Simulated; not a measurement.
The reference is GeO$_{2}$ in the rutile structure (space group P4_2/mnm, No. 136; a = 4.411 Å, c = 2.870 Å). Axes: x, y, z lie along a, b, c of the conventional cell.

Calculations: r2SCAN, PAW, 500 eV (without spin-orbit coupling).

For the base:

| Property | Result |
|---|---|
| Pressure | 0.00 GPa |
| Valence-band top at Γ | 0.00, -0.82, -0.82 eV |
| Electron mass | 0.23 mₑ along c, 0.28 mₑ across (at Γ) |

The change: the symmetric strain tensor [-0.0145 0.0039 -0.0145; 0.0039 0.0060 -0.0168; -0.0145 -0.0168 -0.0086]; the atoms relax in the strained cell.

Problem. How does this affect the pressure, valence-band top at Γ, electron mass and largest internal atomic displacement?

Solution. The pressure (mean of the normal stresses, compression positive) goes from zero to 5.20 GPa; the valence-band top at Γ (three highest levels, from the VBM) goes from 0.00, -0.82, -0.82 eV to 0.00, -0.77, -0.88 eV; the electron mass goes from 0.23 mₑ along c, 0.28 mₑ across (at Γ) to 0.31 mₑ along x, 0.29 mₑ along y, 0.24 mₑ along z (at Γ); the largest internal atomic displacement comes out as 0.034 Å.

The levels and masses belong to the bands next to the band gap. Effective masses come from finite differences of ±0.01 Å⁻¹. Stability against distortions was not tested.
